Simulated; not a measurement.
A bare Pd wire along [110], 19 atoms a period, relaxed period 2.694 Å, atoms relaxed at each strain.

```csv
strain,energy (meV a period),axial force (nN)
-0.015,+50.2,-4.18
+0.015,+41.9,+3.20
```

These are PBE (plane waves to 420 eV, PAW) values and carry that method's errors. Mesh 1×1×22. No spin polarisation, so a magnetic state wasn't tested. It repeats along c; a and b span vacuum. An idealised model, cut from the bulk lattice. Only distortions within the start's symmetry and period were free. Buckling under compression is shut out by symmetry and the short period. Energies are free energies at a Fermi–Dirac width of 0.05 eV, from the unstrained cell.

Largest distance between nuclei across the axis 10.7 Å.

Task: Work out the axial stiffness dF/dε in two ways, and what it means for a modulus.

Result: From the forces: (+3.20 − (-4.18))/0.030 = 246 nN. From the energies: (E₊ + E₋)/(ε² c) = 0.0921 eV/(0.015² × 2.694 Å) = 151.9 eV/Å = 243 nN. The two agree to within 2 %. A modulus needs an area, which is a convention at this size: a disc as wide as the nuclei (10.7 Å) gives 274 GPa, one 2.5 Å wider 180 GPa.
